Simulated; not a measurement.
Functionals compared on the unreconstructed (111) surface of fcc Pd, in the program (plane waves, PAW). The structure was relaxed with PBE; the other rows are single points on it. Cutoff 420 eV (500 eV for r2SCAN).

Slab: 2x2 surface cell, 16 atoms in four layers, 6.8 Å thick at the start (thin: gaps and levels are the slab's own); k 6x6x1, smearing 0.1 eV, dipole-corrected; 8 atoms held, the rest relaxed; start symmetry kept, larger cells not searched; no spin, no spin-orbit, no U. These notes are the PBE run's.

```json
[
 {"functional": "PBE", "work function of the top face (eV)": "5.24", "rough cost of the single point": "–"},
 {"functional": "RPBE", "work function of the top face (eV)": "5.04", "rough cost of the single point": "very roughly 60 core-seconds"},
 {"functional": "r2SCAN", "work function of the top face (eV)": "5.23", "rough cost of the single point": "about 2.8 core-minutes (a rough figure)"}
]
```

The program is an electronic-structure code.
